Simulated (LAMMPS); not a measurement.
Liquid films of Cu with 50 % of Cu sites Ni at 1850 K.

The levels:
- EAM-type CuNi.eam.alloy: classical MD, pair style eam/alloy, file CuNi.eam.alloy (LAMMPS); Onat and Durukanoglu, J Phys Cond Matt, 26, 035404 (2014)
- EAM-type smf7: classical MD, pair style eam, the elements' _smf7.eam files (smf7) (LAMMPS); Foiles, Phys Rev B 32, 7685 (1985)
- EAM-type universal-3 set of Foiles, Baskes and Daw: classical MD, pair style eam, the elements' _u3.eam files (universal-3 set of Foiles, Baskes and Daw) (LAMMPS); Foiles et al, Phys Rev B, 33, 7983 (1986)

```
potential                                           surface tension  excess energy  rough cost (ms per atom and simulated ps)
--------------------------------------------------  ---------------  -------------  -----------------------------------------
EAM-type CuNi.eam.alloy                             1.85 ± 0.03 N/m       2.0 J/m²                                     1 to 3
EAM-type smf7                                       0.64 ± 0.02 N/m      0.94 J/m²                                   0.3 to 1
EAM-type universal-3 set of Foiles, Baskes and Daw  0.81 ± 0.03 N/m       1.2 J/m²                                   0.3 to 1
```

Costs are rough: whole-run CPU time with set-up and analysis, from shared machines, in bands a factor of about three wide.

Uncertainties are statistical and leave out the potential's own error.
